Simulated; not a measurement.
**Response to strain in hypothetical I4mm Co5Ge7**

The parent structure is Co₅Ge₇ (space group I4mm, No. 107; non-magnetic; a hypothetical phase, not in the database extracts checked).

```
Co5Ge7
1.0
   -3.81969     3.81969     2.90204
    3.81969    -3.81969     2.90204
    3.81969     3.81969    -2.90204
Ge Co
7 5
Cartesian
  1.64056  -1.64056   2.86662
  2.17913   2.17913  -0.03542
 -1.64056   1.64056   2.86662
  1.64056   1.64056   2.86662
  3.81969   0.00000   0.46016
  0.00000   3.81969   0.46016
  0.00000   0.00000   0.58468
  1.97277   3.81969   1.86117
  3.81969  -1.97277   1.86117
 -1.97277   3.81969   1.86117
  3.81969   1.97277   1.86117
  0.00000   0.00000   2.88127
```

Cartesian axes are those of the cell as printed.

Strains are applied to the cell and any free atomic positions relax; under biaxial strain the out-of-plane vector relaxes too.

Levels (PAW): PBE (420 eV, without spin-orbit coupling); PBEsol (420 eV, no spin-orbit coupling).

The base cell above is that of PBE; each level relaxes its own structures.

Notes on the quantities. energy relative to the base: free energy F.

| case | energy relative to the base, PBE | energy relative to the base, PBEsol |
|---|---|---|
| biaxial strain +0.78 %, plane normal [001], relaxed out of plane | +1.6 meV/atom | ___ |
| uniaxial strain ε_zz = −1.57 % | +2.7 meV/atom | ___ |
| strain tensor (xx, yy, zz, yz, xz, xy) = (+1.00, −0.38, −1.05, +0.76, −0.32, −0.34) % | +2.7 meV/atom | +3.0 meV/atom |

Q: Complete the table.

A: 
- biaxial strain +0.78 %, plane normal [001], relaxed out of plane, energy relative to the base, PBEsol: +1.7 meV/atom
- uniaxial strain ε_zz = −1.57 %, energy relative to the base, PBEsol: +3.0 meV/atom

The two levels differ by at most about 0.3 meV/atom. They put the cases in the same order.

A biaxial case was relaxed in a doubled cell and then solved in the primitive one. Without a gap, meshes like the base's 8×8×8 leave anisotropic stresses uncertain by several tenths of a GPa, and small strain energies with them. Whether these cells are dynamically stable was not tested. Seeded moments were not kept for the base. The final runs are not spin-polarised. An odd electron count without spin: Co5Ge7.
